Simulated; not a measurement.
## The dispersion tail between sheets: SnS2 on SnS2

Two rigid sheets, SnS2 (1T) above SnS2 (1T) (upper sheet straight over the lower one, metal over metal), each with the shape of the free sheet, in a cell of 11.63 Å² and 31 Å height. The binding is the energy over the separate sheets in the same cell, negative where they attract. The registry is imposed and needn't be the lowest. Level of theory: PBE with D3(BJ) dispersion (plane waves to 420 eV, PAW). All rows share a 12×12×1 k mesh and Fermi-Dirac smearing of 0.05 eV (energies taken to zero smearing), without spin polarisation or spin-orbit coupling. D is the distance between the sheets' middle planes. A pairwise dispersion term between thin sheets far apart falls as D⁻⁴, and each sheet also meets the other's periodic image at 31 Å - D, so the binding should be a line through zero in x = 10⁴·[D⁻⁴ + (31 - D)⁻⁴]. The D3 term is pairwise, without screening or many-body terms, which change the tail of real sheets.

| x (Å⁻⁴) | binding (meV/Å²) | D (Å) |
|---|---|---|
| 3.244 | ? | 7.47 |
| 2.514 | -5.69 | 7.97 |
| 1.982 | -4.12 | 8.47 |
| 1.587 | -3.05 | 8.97 |
| 1.063 | -1.81 | 9.97 |
| 0.753 | -1.18 | 10.97 |

The 5 complete rows are fitted with a straight line, binding against x. With u = x - 1.6, the rows have u = 0.9140, 0.3820, -0.0130, -0.5370, -0.8470. Means: u -0.020200, binding -3.170. About the means, the sum of products is -5.0836 and the sum of squares of u is 1.9852; the slope is their ratio. Least squares gives binding = -3.222 - 2.5607·u. Residuals (row less fit): -0.128, 0.080, 0.139, 0.037, -0.127; standard error 0.141 (degrees of freedom: 3). The line's value at x = 0 is 0.88 meV/Å², where the pure form has zero; the sheets' thickness and shorter-ranged terms bend the rows away from it.

Question: What does the fit predict for binding at x = 3.244, and how far is the calculated value from it?

Answer: u = 1.6440, so binding = -3.222 - 2.5607 × 1.6440 = -7.432 meV/Å². The calculation gives -8.01 meV/Å², 0.578 meV/Å² below the prediction (8.5 % of the range of binding in the table). The row lies outside the fitted rows, so this is an extrapolation.

Closer gaps and one wider gap were run too and aren't shown. The withheld row is the closest shown. Only series that bind by over 0.15 meV/Å² in every row, and whose fitted rows scatter about the line by under 4 % of the table's range (standard error), are tabulated.

Each row is one calculation, so residuals can be the form's limits or numerical noise.
